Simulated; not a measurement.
# RuSi (model structure, started from the CsCl type, Pm-3m, No. 221, 2 atoms in the cell)

Calculation: PBEsol (PAW).

Settings: plane-wave cutoff 500 eV, 14×14×14 k mesh, Fermi–Dirac smearing 0.05 eV, no spin polarisation, scalar-relativistic PAW data made under PBE.

Cell (relaxed at this level):

```
RuSi
1.0
    2.90954     0.00000     0.00000
    0.00000     2.90954     0.00000
    0.00000     0.00000     2.90954
Ru Si
1 1
Direct
  0.00000   0.00000   0.00000
  0.50000   0.50000   0.50000
```

```
Item      Result
--------  ------
band gap    none
```

Note: the relaxation could raise the start's symmetry but not lower it, so the cell can be a saddle point.

Spin–orbit coupling is not included.

Cost on a shared machine: roughly 19 core-seconds.

A model structure was made by putting elements into a prototype or built by hand; it is no filed structure, need not be a known phase, and can be a saddle point held by its symmetry.
